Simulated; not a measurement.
Consider this model of liquid or glassy (it is in mid-quench) Si36N48. The frame is taken from the quench, at a set temperature of 1485 K (mean kinetic temperature of the ramp that ends there 1651 K), run with the CHGNet potential and a short-range wall. N atoms were pushed apart under 1.9 Å during the dynamics, to hinder bonds among them. The volume is set by the preparation, not predicted. It is a model cell: composition and starting density were chosen by hand, and all elements were melted together. The stretch lasted under a few ps.

```
CELL_PARAMETERS angstrom
      9.79232     0.00000     0.00000
      0.00000     9.79232     0.00000
      0.00000     0.00000     9.79232
ATOMIC_POSITIONS crystal
  Si 0.10335 0.49802 0.82874
  Si 0.40818 0.13413 0.03485
  Si 0.70497 0.07619 0.91296
  Si 0.33713 0.95499 0.22299
  Si 0.92185 0.89518 0.01928
  Si 0.47927 0.95042 0.51021
  Si 0.81151 0.55337 0.78542
  Si 0.90153 0.51040 0.06744
  Si 0.97473 0.89333 0.48342
  Si 0.56214 0.47913 0.61652
  Si 0.35363 0.25675 0.49935
  Si 0.30290 0.52882 0.63507
  Si 0.13923 0.59385 0.11060
  Si 0.56686 0.87328 0.02464
  Si 0.18552 0.68207 0.36641
  Si 0.44411 0.40486 0.17870
  Si 0.53520 0.13287 0.33555
  Si 0.31602 0.74322 0.88465
  Si 0.09536 0.68806 0.65418
  Si 0.69133 0.23542 0.14123
  Si 0.36761 0.72558 0.16971
  Si 0.88919 0.67620 0.27725
  Si 0.20184 0.33274 0.25646
  Si 0.77369 0.11244 0.58332
  Si 0.93649 0.11638 0.26655
  Si 0.67900 0.37664 0.90697
  Si 0.06413 0.20087 0.51854
  Si 0.77743 0.38437 0.38088
  Si 0.82812 0.87678 0.73056
  Si 0.55665 0.75071 0.74345
  Si 0.42372 0.03628 0.77928
  Si 0.67995 0.86837 0.42162
  Si 0.19548 0.22056 0.78808
  Si 0.11276 0.13009 0.07687
  Si 0.11602 0.96573 0.75499
  Si 0.58518 0.64494 0.35839
  N  0.81421 0.90716 0.55350
  N  0.17060 0.37168 0.72845
  N  0.05632 0.23499 0.21602
  N  0.26723 0.81477 0.29808
  N  0.80768 0.48832 0.92678
  N  0.19360 0.30273 0.46077
  N  0.58825 0.37612 0.06174
  N  0.98151 0.86652 0.85107
  N  0.41277 0.02772 0.36073
  N  0.77949 0.21832 0.97561
  N  0.41046 0.38741 0.60169
  N  0.55351 0.11912 0.15973
  N  0.40851 0.11334 0.57908
  N  0.87761 0.25459 0.53891
  N  0.54701 0.91302 0.67393
  N  0.96107 0.68789 0.11717
  N  0.26181 0.68323 0.04212
  N  0.73967 0.92610 0.01701
  N  0.26798 0.05517 0.12034
  N  0.49250 0.84978 0.17079
  N  0.83944 0.50170 0.23232
  N  0.06868 0.85375 0.61638
  N  0.48488 0.77199 0.90050
  N  0.01751 0.73941 0.39620
  N  0.97839 0.01380 0.13632
  N  0.67430 0.43660 0.74193
  N  0.64364 0.51463 0.44847
  N  0.72559 0.75888 0.29989
  N  0.53263 0.78765 0.44800
  N  0.79347 0.24192 0.27118
  N  0.21557 0.62022 0.52122
  N  0.35301 0.19005 0.86306
  N  0.97042 0.57102 0.70567
  N  0.27755 0.93049 0.82247
  N  0.22399 0.63704 0.77935
  N  0.99559 0.04819 0.40464
  N  0.77961 0.05548 0.74385
  N  0.47395 0.58931 0.22761
  N  0.19308 0.52047 0.25603
  N  0.13373 0.11196 0.65707
  N  0.32690 0.29475 0.11443
  N  0.51888 0.04060 0.92912
  N  0.07727 0.45578 0.01475
  N  0.65272 0.04019 0.44822
  N  0.72906 0.72501 0.74547
  N  0.10012 0.11400 0.90414
  N  0.47310 0.60540 0.69311
  N  0.44513 0.30514 0.34892
```

Level of theory: PBE, scalar-relativistic without spin-orbit coupling (plane waves to 420 eV, PAW). Sampling: the zone centre alone; Fermi-Dirac width 0.1 eV; no spin polarisation.

### Question
What static pressure (without the ions' kinetic part) does the frame have on this sampling and cutoff?

### Answer
2.84 GPa

### Question
Which atoms bear the largest forces, and how large is the r.m.s. force component?

### Answer
Si7 (10.41 eV/Å along [-0.11, 0.53, -0.84]), N41 (8.06 eV/Å along [0.23, -0.08, 0.97]), Si20 (6.83 eV/Å along [-0.53, 0.03, -0.85]), Si4 (6.07 eV/Å along [0.50, -0.20, 0.84]), N38 (5.16 eV/Å along [-0.17, 0.98, 0.10]), N63 (5.11 eV/Å along [0.49, -0.73, 0.47]), Si21 (4.98 eV/Å along [0.73, -0.44, 0.52]), N45 (4.66 eV/Å along [-0.70, -0.71, -0.08]). The r.m.s. component is 1.99 eV/Å.
